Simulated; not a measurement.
Consider the formation energy of MgTe (wurtzite, P6₃mc) from the elements. Reaction: Te (P3₁21) + Mg (hcp) → MgTe (wurtzite). The sign is products less reactants. The value is per atom of the solid.

MgTe (wurtzite, P6₃mc), 4 atoms in the cell. Conventional cell: a = 4.5408 Å, b = 4.5408 Å, c = 7.3876 Å, α = 90.00°, β = 90.00°, γ = 120.00°.

Method: PAW, neutral cells at 0 K with nuclei at rest, on structures from PBE+D3(BJ). The program runs with its PAW set soft_1. Other levels take these structures. HSE06 runs on coarser k-point meshes, mended by the PBE difference between the two meshes. Some cells are metallic or hold partly filled levels, where a hybrid on a coarse mesh is less sure. The lattices are those relaxed with PBE+D3(BJ), so at other levels the solids can be strained, which adds to the spread. A dispersion term (D3(BJ), or D4 for r2SCAN) was computed beside these levels and is taken off wherever the name lacks it. Space groups of crystals are read within 0.01 Å. Spin-orbit coupling is left out.

Measured enthalpy at 298 K, from tabulated formation enthalpies: -1.08 eV/atom (as tabulated in Zhang and co-workers, 2018, doi:10.1038/s41524-018-0065-z). It holds thermal and zero-point parts that the computed values lack, which would shift all levels alike, taken here as about 0.04 eV/atom at most.

Task: How far does each level (PBE, LDA, PBEsol, RPBE, HSE06) fall from the measured value, and which comes closest?

Result: 
| Level | computed (eV/atom) | computed less measured |
|---|---|---|
| HSE06 | -1.07 | 0.01 |
| RPBE | -0.93 | 0.15 |
| PBE | -0.89 | 0.19 |
| LDA | -0.84 | 0.24 |
| PBEsol | -0.83 | 0.25 |

HSE06 comes closest here; PBEsol misses by 0.25 eV/atom.
